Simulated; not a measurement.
A run: ZnCu2SnSe4 with a change (Se → Br); r2SCAN, scalar-relativistic without spin-orbit coupling, earlier PAW set.

Input:

Input:
```yaml
crystal:
  lattice:
    - [-3.4564871609, 3.4564871609, 5.0310977421]
    - [3.4564871609, -3.4564871609, 5.0310977421]
    - [3.4564871609, 3.4564871609, -5.0310977421]
  atoms:
    - { symbol: Cu, position: [0, 0, 0] }
    - { symbol: Cu, position: [0.25, 0.75, 0.5] }
    - { symbol: Zn, position: [0.75, 0.25, 0.5] }
    - { symbol: Sn, position: [0.5, 0.5, 0] }
    - { symbol: Br, position: [0.1774411512, 0.731411423, 0.1120438098] }
    - { symbol: Br, position: [0.6193676132, 0.0653973414, 0.8879561902] }
    - { symbol: Br, position: [0.268588577, 0.3806323868, 0.4460297282] }
    - { symbol: Br, position: [0.9346026586, 0.8225588488, 0.5539702718] }
basis: { ecutwfc: 500, ecutrho_ratio: 4, xc_grid: 3, fft_grid_basis: typed }
kpoints: { mp_grid: { grid: [7, 7, 7] } }
hamiltonian:
  xc: r2scan
  dispersion: none
  pseudopotentials: { paw: { folder: ./paw }, kind: paw }
scf: { occupations: { method: fermi_dirac, width: 0.05 }, convergence: { dr2_threshold: 0.0000000008 } }
output: { forces: true, stress: true }
checkpoint: { write: state.ck, write_every: 1000 }
```

Output (explanatory and most iteration lines left out):

```
Pseudopotential: Cu, paw, valence charge 19
Pseudopotential: Zn, paw, valence charge 12
Pseudopotential: Sn, paw, valence charge 14
Pseudopotential: Br, paw, valence charge 7
Crystal: 8 atoms, lattice volume = 240.432 Å³
Basis set: ecut = 500 eV, 6083 PW (Γ), exchange–correlation on 162×162×162 points (27 copies of the dense FFT grid, shifted against one another)
Bands: 54, of which v1, the nominal top of the filled ones, is band 46 counted from 1 (45 counted from 0)
Symmetry: 4 space group operations
Space group: I-4 (ITA 82), of the structure as read, at distance tolerance 6.2e-5 Å
k-points: 52 of 343 (time reversal used)
Functional: x = r2scan, c = r2scan; τ floored in thin density (d = 2e-4 eV/Å³)
SCF iter   1: F=—  HF=-33802.548300 eV  |F-HF|=—  |Δ(HF+E_count)|=         —  Δρ=6.74e-2  dr2=9.50e0  dr2_τ=1.50e-2  ethr=3.10e-3  ⟨swp⟩=7.1  Hψ=11004  notcnv=0  defer=1
SCF iter   2: F=—  HF=-33800.591905 eV  |F-HF|=—  |Δ(HF+E_count)|=    1.96e0  Δρ=4.19e-2  dr2=2.57e0  dr2_τ=8.49e-2  ethr=3.10e-3  ⟨swp⟩=3.1  Hψ=6413  notcnv=0  defer=87
SCF 1 converged in 17 iterations: F = -33799.825806 eV  dr2 = 1.97e-10
SCF converged after 17 iterations
Free energy (F): -33799.825806 eV
Internal energy: -33799.824161 eV  (E = F + TS)
E sigma→0 (E₀):  -33799.824983 eV
Entropy (-TS):   -0.001645 eV (-0.206 meV/atom)
Fermi energy:    4.880551 eV
--- Forces (eV/Å), atoms counted from 1 ---
  atom   1  Cu    -0.00000000     0.00000000     0.00000000
  atom   2  Cu    -0.00000000    -0.00000000     0.00000000
  atom   3  Zn    -0.00000000    -0.00000000     0.00000000
  atom   4  Sn    -0.00000000     0.00000000     0.00000000
  atom   5  Br     0.00038090    -0.00091620     0.00006712
  atom   6  Br    -0.00038090     0.00091620     0.00006712
  atom   7  Br    -0.00091620    -0.00038090    -0.00006712
  atom   8  Br     0.00091620     0.00038090    -0.00006712
--- Stress (GPa, compression-positive) ---
        0.000433       0.000000      -0.000000
       -0.000000       0.000433       0.000000
       -0.000000       0.000000      -0.003864
  P = ⅓ Tr σ = -0.0010 GPa (-0.010 kbar)
```

No phonon test of stability was made. No Hubbard U is applied. The final runs are not spin-polarised. The cell was made from ZnCu2SnSe4 by this change: Se → Br; the result is a hypothetical phase, not in the database extracts checked. ZnCu2SnBr4 changed shape or symmetry markedly on relaxing and may have left the parent's structure type.
